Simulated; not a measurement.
Base system: GeTe (space group R3m, No. 160).

```
GeTe
1.0
    2.11331     1.22012     3.63992
   -2.11331     1.22012     3.63992
    0.00000    -2.44024     3.63992
Ge Te
1 1
Cartesian
  0.00000   0.00000   2.55779
  0.00000   0.00000   8.36196
```

Cartesian axes are those of the cell as printed.

Computed with DFT with PBE, PAW potentials and a 420 eV plane-wave cutoff, scalar-relativistic without spin-orbit coupling.

It is then changed as follows: the cell is stretched by 1.34 % along y with no lateral relaxation, atoms relaxed at fixed cell.

**Question.** What does the calculation give for the stress after the change?

**Answer.** The stress (xx, yy, zz, yz, xz, xy; compression positive) is (-0.22, -1.12, -0.22, -0.20, 0.00, 0.00) GPa.

The cells carry an imposed strain or load. Whether these cells are dynamically stable was not tested.
